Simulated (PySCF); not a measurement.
PySCF 2.14.0, HF/cc-pvdz, df: CC1(C)c2ccccc2-c2ccc(-c3ccc[se]3)cc21, 36 atoms. The geometry is a generated start, not checked to be a minimum at this level.

```yaml
task: energy
method: hf
basis: cc-pvdz
two_electron_scheme: density fitting
mf.init_guess: minao (default)
mf.DIIS: CDIIS (default)
mf.diis_space: 8 (default)
mf.conv_tol: 1e-09 (default)
basis_functions: 373
```

On 4 threads, 1 BLAS thread. Build: conda-forge: OpenMP (GNU), OpenBLAS with its own threads, libcint, Libxc. One run each, on a shared machine, so times are rough.

Values of mol.max_memory tried: 8000 MB, 4000 MB, 2000 MB, 1000 MB, 500 MB, 300 MB, 200 MB.

How low can the memory setting go, and what changes on the way?

It runs down to 200 MB, the lowest tried, with the same result. At 8000 MB: fitted integrals in memory. From 1000 MB down: fitted integrals in a file. The lowest setting costs time: the run took roughly 109 s at 200 MB, against 21 s at 300 MB.

```json
[
 {"mol.max_memory": "8000 MB", "path": "fitted integrals in memory", "peak memory": "2.1 GiB"},
 {"mol.max_memory": "4000 MB", "path": "fitted integrals in memory", "peak memory": "2.0 GiB"},
 {"mol.max_memory": "2000 MB", "path": "fitted integrals in memory", "peak memory": "1.4 GiB"},
 {"mol.max_memory": "1000 MB", "path": "fitted integrals in a file", "peak memory": "0.56 GiB"},
 {"mol.max_memory": "500 MB", "path": "fitted integrals in a file", "peak memory": "0.34 GiB"},
 {"mol.max_memory": "300 MB", "path": "fitted integrals in a file", "peak memory": "0.26 GiB"},
 {"mol.max_memory": "200 MB", "path": "fitted integrals in a file", "peak memory": "0.24 GiB"}
]
```

Peak memory is the kernel's count for the largest process, libraries included and scratch files not. The peak passes the setting at 200 MB: it is no hard cap.
